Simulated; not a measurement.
## ZnSnP2, response to strain

The reference is ZnSnP2 in the chalcopyrite structure (space group I-42d, No. 122; a = 5.7023 Å, c = 11.4355 Å). Axes: x, y, z lie along a, b, c of the conventional cell.

Strains are applied to the cell and any free atomic positions relax; under biaxial strain the out-of-plane vector relaxes too; under stress the whole cell relaxes.

Levels (PAW): PBE (420 eV, no spin-orbit coupling); PBEsol (420 eV, spin-orbit coupling left out).

The base cell above is that of PBE; each level relaxes its own structures.

Notes on the quantities. energy relative to the base: free energy F.

```json
[
 {"case": "biaxial strain −3.11 %, plane normal [001], relaxed out of plane", "energy relative to the base, PBE": "+15 meV/atom", "energy relative to the base, PBEsol": "+16 meV/atom"},
 {"case": "biaxial strain +4.05 %, plane normal [001], relaxed out of plane", "energy relative to the base, PBE": "+22 meV/atom", "energy relative to the base, PBEsol": "(withheld)"},
 {"case": "isotropic strain −5.88 %", "energy relative to the base, PBE": "+182 meV/atom", "energy relative to the base, PBEsol": "+196 meV/atom"},
 {"case": "isotropic strain −3.56 %", "energy relative to the base, PBE": "+61 meV/atom", "energy relative to the base, PBEsol": "(withheld)"},
 {"case": "uniaxial strain ε_zz = −0.45 %", "energy relative to the base, PBE": "+0.1 meV/atom", "energy relative to the base, PBEsol": "(withheld)"},
 {"case": "tensor shear ε_xz = +0.71 %", "energy relative to the base, PBE": "+0.7 meV/atom", "energy relative to the base, PBEsol": "+0.8 meV/atom"},
 {"case": "tensor shear ε_xy = +3.50 %", "energy relative to the base, PBE": "+18 meV/atom", "energy relative to the base, PBEsol": "+18 meV/atom"},
 {"case": "uniaxial stress, 0.5 GPa tension along z", "energy relative to the base, PBE": "+0.2 meV/atom", "energy relative to the base, PBEsol": "(withheld)"}
]
```

**Question.** What belongs in the blanks?

**Answer.** 
- biaxial strain +4.05 %, plane normal [001], relaxed out of plane, energy relative to the base, PBEsol: +23 meV/atom
- isotropic strain −3.56 %, energy relative to the base, PBEsol: +66 meV/atom
- uniaxial strain ε_zz = −0.45 %, energy relative to the base, PBEsol: +0.2 meV/atom
- uniaxial stress, 0.5 GPa tension along z, energy relative to the base, PBEsol: +0.2 meV/atom

The two levels differ by at most about 14 meV/atom. Near ties aside, they put the cases in the same order.

Stability under load was not tested beyond the relaxation.
